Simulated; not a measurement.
Functionals compared on a constructed model of the (111) surface of silicon, (√3x√3)R30° Au adatom at H3 (bottom of the slab: 3 F on 3 bottom sites), in the program (plane waves, PAW). The structure was relaxed with PBE; the other rows are single points on it. Cutoff 420 eV (500 eV for r2SCAN).

Set-up: 28 atoms, 13.2 Å thick at the start with caps and adatoms (thin: gaps and levels are the slab's own); mesh 5x5x1; 0.025 eV smearing; dipole correction on; 6 atoms held, the rest relaxed; held to the start's symmetry, so lower structures may exist; no spin (no spin-polarised run to compare, though such a face may carry moments), no spin-orbit, no U. The slab shows no gap over 0.04 eV on its mesh. In PBE it is, or lies within 0.01 eV a 1x1 cell of, the lowest of the 2 structures of its composition computed so far; subsurface sites and larger cells were not tried. These notes are the PBE run's.

| functional | work function of the top face (eV) | rough cost of the single point |
|---|---|---|
| PBE | 4.88 | – |
| r2SCAN | 4.95 | roughly 3 core-minutes |

The program is a code for electronic structure.
